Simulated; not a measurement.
# Zr2Si (I4/mcm, No. 140, 6 atoms in the primitive cell, a and c of the conventional body-centred cell; start mp-1278): properties by level of theory

```json
[
 {"level (code)": "PBE", "lattice constant a (Å)": "6.624", "c axis length (Å)": "5.314"},
 {"level (code)": "PBEsol", "lattice constant a (Å)": "6.552", "c axis length (Å)": "5.269"},
 {"level (code)": "PBE-D4", "lattice constant a (Å)": "6.583", "c axis length (Å)": "…"}
]
```

### Question
Some entries are withheld; supply them.

### Answer

- PBE-D4, c axis length (Å): 5.285

Caveats: the relaxation could not lower the start's symmetry, so the cell can be a saddle point above a distorted one (PBE, PBEsol, PBE-D4). The program's density-functional and Hartree–Fock values are scalar-relativistic unless marked +SOC, with PAW data made under PBE.

A start named mp-… is a Materials Project structure, which need not be a measured phase.
